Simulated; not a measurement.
**GaN (F-43m): band-edge transport data**

Data:

```xyz
2
Lattice="0.0000 2.2492 2.2492 2.2492 0.0000 2.2492 2.2492 2.2492 0.0000" Properties=species:S:1:pos:R:3 pbc="T T T"
Ga     0.0000     0.0000     0.0000
N      3.3738     3.3738     3.3738
```

All values below come from PBEsol with spin-orbit coupling, rigid bands (plane waves, PAW). Condition of this run: spin-orbit coupling switched on. Cell: cell and atoms relaxed with PBEsol.

The band gap is 1.70 eV, the electron conductivity mass (300 K, dilute) is 0.167 mₑ and the hole conductivity mass (300 K, dilute) is 0.97 mₑ. The effective density of states N_c (300 K) is 1.7e18 cm⁻³. The effective density of states N_v (300 K) is 1.1e20 cm⁻³, the density-of-states mass, electrons is 0.166 mₑ and the density-of-states mass, holes comes out as 2.7 mₑ. The Seebeck coefficient, n-type 1e19 cm⁻³, 300 K is -98 μV/K and the best n-type power factor at 300 K for τ = 10 fs (best axis; densities from 1e16 to 1e21 cm⁻³ tried, whether or not they can be reached) is 1.52 μW/(cm·K²) at 1e19 cm⁻³. The Seebeck coefficient, p-type 1e19 cm⁻³, 300 K is 435 μV/K and the best p-type power factor at 300 K for τ = 10 fs (best axis; densities from 1e16 to 1e21 cm⁻³ tried, whether or not they can be reached) is 22 μW/(cm·K²) at 3e20 cm⁻³.

Rigid bands; masses and Seebeck coefficients take one relaxation time τ for all states and one kind of carrier; polarons and phonon drag are left out.

GaN (F-43m) is not the form stable at room temperature and pressure; it is a metastable, high-pressure, high- or low-temperature or hypothetical form.
